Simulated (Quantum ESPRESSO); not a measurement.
Output of a Quantum ESPRESSO run (abridged):

```
     G-vector sticks info
     --------------------
     sticks:   dense  smooth     PW     G-vecs:    dense   smooth      PW
     Sum        2841    1425    437                87617    31033    5211

     bravais-lattice index     =            7
     lattice parameter (alat)  =       7.7134  a.u.
     unit-cell volume          =     648.1247 (a.u.)^3
     number of atoms/cell      =            5
     number of atomic types    =            3
     number of electrons       =        68.00
     number of Kohn-Sham states=           41
     kinetic-energy cutoff     =      50.0000  Ry
     charge density cutoff     =     400.0000  Ry
     scf convergence threshold =      1.0E-09
     mixing beta               =       0.3000
     number of iterations used =            8  plain     mixing
     Exchange-correlation= SLA  PW   PSX  PSC
                           (   1   4  10   8   0   0   0)

     crystal axes: (cart. coord. in units of alat)
               a(1) = (   0.500000  -0.500000   1.412255 )
               a(2) = (   0.500000   0.500000   1.412255 )
               a(3) = (  -0.500000  -0.500000   1.412255 )

     reciprocal axes: (cart. coord. in units 2 pi/alat)
               b(1) = (  1.000000 -1.000000  0.000000 )
               b(2) = (  0.000000  1.000000  0.354044 )
               b(3) = ( -1.000000  0.000000  0.354044 )

     ./sr_pbesol_v1.uspp.F.UPF
     Pseudo is Ultrasoft + core correction, Zval = 10.0
     Using radial grid of  883 points,  6 beta functions with:
     Q(r) pseudized with  6 coefficients,  rinner =    1.400   1.400   1.400
                                                       1.400   1.400

     ./mn_pbesol_v1.5.uspp.F.UPF
     Pseudo is Ultrasoft + core correction, Zval = 15.0
     Using radial grid of  859 points,  6 beta functions with:
     Q(r) pseudized with  8 coefficients,  rinner =    0.950   0.950   0.950
                                                       0.950   0.950

     ./ge_pbesol_v1.4.uspp.F.UPF
     Pseudo is Ultrasoft + core correction, Zval = 14.0
     Using radial grid of  873 points,  6 beta functions with:
     Q(r) pseudized with  8 coefficients,  rinner =    1.400   1.400   1.400
                                                       1.400   1.400

     atomic species   valence    mass     pseudopotential
     Sr               10.00    87.62000     Sr( 1.00)
     Mn               15.00    54.93800     Mn( 1.00)
     Ge               14.00    72.63000     Ge( 1.00)

     Starting magnetic structure
     atomic species   magnetization
     Sr              0.000
     Mn              0.267
     Ge              0.000

     16 Sym. Ops., with inversion, found

   Cartesian axes

     site n.     atom                  positions (alat units)
         1        Sr     tau(   1) = (   0.0000000   0.0000000   0.0000000  )
         2        Mn     tau(   2) = (  -0.5000000   0.0000000   0.7061276  )
         3        Mn     tau(   3) = (   0.0000000   0.5000000   0.7061276  )
         4        Ge     tau(   4) = (   0.0000000   0.0000000   1.7900617  )
         5        Ge     tau(   5) = (   0.0000000   0.0000000   1.0344487  )

     number of k points=    75  Fermi-Dirac smearing, width (Ry)=  0.0100
                       cart. coord. in units 2pi/alat
        k(    1) = (   0.0000000   0.0000000   0.0000000), wk =   0.0013717
        k(    2) = (  -0.1111111   0.0000000   0.0393382), wk =   0.0109739
        k(    3) = (  -0.2222222   0.0000000   0.0786764), wk =   0.0109739
   [... 72 lines left out ...]

     Dense  grid:    87617 G-vectors     FFT dimensions: (  80,  80,  80)

     Smooth grid:    31033 G-vectors     FFT dimensions: (  60,  60,  60)

     Initial potential from superposition of free atoms

     starting charge      66.9675, renormalised to      68.0000

     negative rho (up, down):  3.229E-02 3.231E-02

     Self-consistent Calculation

     iteration #  1     ecut=    50.00 Ry     beta= 0.30
     Davidson diagonalization with overlap
     ethr =  1.00E-02,  avg # of iterations =  2.0

     negative rho (up, down):  3.218E-02 3.223E-02

     total energy              =    -918.63020710 Ry
     estimated scf accuracy    <       0.81119231 Ry

     total magnetization       =     5.53 Bohr mag/cell
     absolute magnetization    =     6.24 Bohr mag/cell

     iteration #  2     ecut=    50.00 Ry     beta= 0.30
     Davidson diagonalization with overlap
     ethr =  1.19E-03,  avg # of iterations =  2.0

     negative rho (up, down):  3.221E-02 3.229E-02

     total energy              =    -918.65838823 Ry
     estimated scf accuracy    <       0.17783518 Ry

     total magnetization       =     5.53 Bohr mag/cell
     absolute magnetization    =     6.41 Bohr mag/cell

     iteration #  3     ecut=    50.00 Ry     beta= 0.30
     Davidson diagonalization with overlap
     ethr =  2.62E-04,  avg # of iterations =  3.5

     negative rho (up, down):  3.231E-02 3.240E-02

     total energy              =    -918.67689176 Ry
     estimated scf accuracy    <       0.20916374 Ry

     total magnetization       =     5.60 Bohr mag/cell
     absolute magnetization    =     6.38 Bohr mag/cell

   [... 12 blocks of this kind left out ...]

     iteration # 16     ecut=    50.00 Ry     beta= 0.30
     Davidson diagonalization with overlap
     ethr =  7.30E-11,  avg # of iterations =  3.1

     negative rho (up, down):  3.282E-02 3.290E-02

     total energy              =    -918.71155208 Ry
     estimated scf accuracy    <          7.7E-09 Ry

     total magnetization       =     4.48 Bohr mag/cell
     absolute magnetization    =     5.40 Bohr mag/cell

     iteration # 17     ecut=    50.00 Ry     beta= 0.30
     Davidson diagonalization with overlap
     ethr =  1.14E-11,  avg # of iterations =  2.1

     negative rho (up, down):  3.282E-02 3.290E-02

     Magnetic moment per site  (integrated on atomic sphere of radius R)
     atom   1 (R=0.331)  charge=  8.3008  magn= -0.0361
     atom   2 (R=0.247)  charge= 13.1489  magn=  2.3141
     atom   3 (R=0.247)  charge= 13.1489  magn=  2.3141
     atom   4 (R=0.247)  charge= 11.8577  magn= -0.0967
     atom   5 (R=0.247)  charge= 11.8577  magn= -0.0967

     End of self-consistent calculation

     Number of k-points >= 100: set verbosity='high' to print the bands.

     the Fermi energy is    11.4341 ev

!    total energy              =    -918.71155210 Ry
     estimated scf accuracy    <          4.0E-10 Ry
     smearing contrib. (-TS)   =      -0.01458163 Ry
     internal energy E=F+TS    =    -918.69697047 Ry

     The total energy is F=E-TS. E is the sum of the following terms:
     one-electron contribution =    -577.10969892 Ry
     hartree contribution      =     331.64585595 Ry
     xc contribution           =    -186.13991683 Ry
     ewald contribution        =    -487.09321067 Ry

     total magnetization       =     4.48 Bohr mag/cell
     absolute magnetization    =     5.40 Bohr mag/cell

     convergence has been achieved in  17 iterations

     negative rho (up, down):  3.282E-02 3.290E-02

     Forces acting on atoms (cartesian axes, Ry/au):

     atom    1 type  1   force =    -0.00000000    0.00000000    0.00000000
     atom    2 type  2   force =     0.00000000    0.00000000   -0.00000000
     atom    3 type  2   force =    -0.00000000    0.00000000    0.00000000
     atom    4 type  3   force =     0.00000000    0.00000000    0.00675917
     atom    5 type  3   force =    -0.00000000    0.00000000   -0.00675917

     Total force =     0.009559     Total SCF correction =     0.000056

     negative rho (up, down):  3.282E-02 3.290E-02
          total   stress  (Ry/bohr**3)                   (kbar)     P=      -42.67
  -0.00029484   0.00000000   0.00000000          -43.37        0.00        0.00
   0.00000000  -0.00029484  -0.00000000            0.00      -43.37       -0.00
   0.00000000  -0.00000000  -0.00028041            0.00       -0.00      -41.25

   JOB DONE.
```

Q: Reconstruct the input of this run.

A: Other spellings and defaults could give the same log, and not every line can be read from it. The input that was run (DFT, PBEsol, plane waves, GBRV 1.5 ultrasoft (PBESOL) pseudopotentials):

```fortran
&CONTROL
   calculation = 'scf'
   prefix = 'pwscf'
   outdir = './work'
   pseudo_dir = './'
   tprnfor = .true.
   tstress = .true.
/
&SYSTEM
   ibrav = 7
   celldm(1) = 7.7134463010
   celldm(3) = 2.824510385175
   nat = 5
   ntyp = 3
   ecutwfc = 50
   ecutrho = 400
   occupations = 'smearing'
   smearing = 'fermi-dirac'
   degauss = 0.0099958
   nspin = 2
   starting_magnetization(2) = 0.267
/
&ELECTRONS
   conv_thr = 1.0d-9
   mixing_beta = 0.3
/
ATOMIC_SPECIES
Sr    87.6200  sr_pbesol_v1.uspp.F.UPF
Mn    54.9380  mn_pbesol_v1.5.uspp.F.UPF
Ge    72.6300  ge_pbesol_v1.4.uspp.F.UPF
ATOMIC_POSITIONS {crystal}
Sr    0.0000000000    0.0000000000    0.0000000000
Mn   -0.5000000000    0.2500000000    0.7500000000
Mn   -0.5000000000    0.7500000000    0.2500000000
Ge    0.0000000000    0.6337600000    0.6337600000
Ge    0.0000000000    0.3662400000    0.3662400000
K_POINTS {automatic}
9 9 9  0 0 0
```

The starting cell comes from a database of computed structures (which also holds hypothetical and non-ambient phases and stackings), without a prior relaxation at this level. The magnetic order is the one reached from the typed start; others were not searched systematically. With a pressure of about -4 GPa the cell is away from its equilibrium volume at this level.
